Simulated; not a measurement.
The complex Ir vacancy + Pt on the Ir site in fcc Ir (the Ir site; Ir 2.74 Å away) and its isolated parts, neutral cells.

Calculation: PBE, PAW (plane waves to 420 eV). Set-up: 32-site cell; 6×6×6 shifted k-points; no spin–orbit coupling; not converged in cell size; the relaxation kept the symmetry of the starting site.

| defect | charge | E_f, elements as references (eV) |
|---|---|---|
| Ir vacancy | 0 | 1.58 |
| Pt on the Ir site | 0 | 0.20 |

**Question.** Is the complex bound, and by how much?

**Answer.** The complex has E_f = 1.69 eV: 1.58 + 0.20 − (1.69) = 0.09 eV, within the error of this cell, so no clear binding.
